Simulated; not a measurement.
Functionals compared on Cl on the 1x1 (101) surface of anatase TiO2 (cut with top plane O), one in a 2x1 cell, started at the site 'over Ti at depth 0.9 Å', in the program (plane waves, PAW). The structure was relaxed with PBE; the other rows are single points on it, each with its references at the same level. Cutoff 420 eV (500 eV for r2SCAN). The points keep PBE's geometry, so the relaxation of a polaron and the settling of charge on one site are left out. HSE06 used the coarser mesh 2x3x1.

Host crystal: anatase TiO2, with a band gap (PBE, scalar-relativistic without spin-orbit coupling).

Slab: 37 atoms, 9.4 Å thick at the start under the adsorbate (thin: gaps and levels are the slab's own); k 3x4x1, smearing 0.01 eV, dipole-corrected; 14 atoms held, the rest relaxed; no symmetry held; spin-polarised, ending with about 1.0 μB a cell; orders that need a larger cell were not tried, no spin-orbit, no U, no dispersion correction. It is one chosen start, not shown to be the lowest state of the adsorbate. These notes are the PBE run's. r2SCAN: The program's check for a lower electronic state was not made. HSE06: The program's check for a lower electronic state was not made. Adsorption energies are against ½ Cl2(g). A negative adsorption energy means that the adsorbate is more stable on the surface than in its reference.

A dash marks a value that is undefined for that row or was read on another mesh.

```
functional  adsorption energy (eV)  gap of the slab on its k-mesh (eV)  highest filled level below the top vacuum level (eV)  magnetic moment of the cell (μB)
----------  ----------------------  ----------------------------------  ----------------------------------------------------  --------------------------------
PBE                           0.92                                0.93                                                  7.84                              1.00
RPBE                          1.05                                0.95                                                  7.75                              1.00
r2SCAN                        0.74                                1.40                                                  8.13                              1.00
HSE06                   (withheld)                                   –                                                     –                              1.00
```

Task: Some entries are withheld; supply them.

Result: 
- HSE06, adsorption energy (eV): 0.96

The program is a first-principles code.
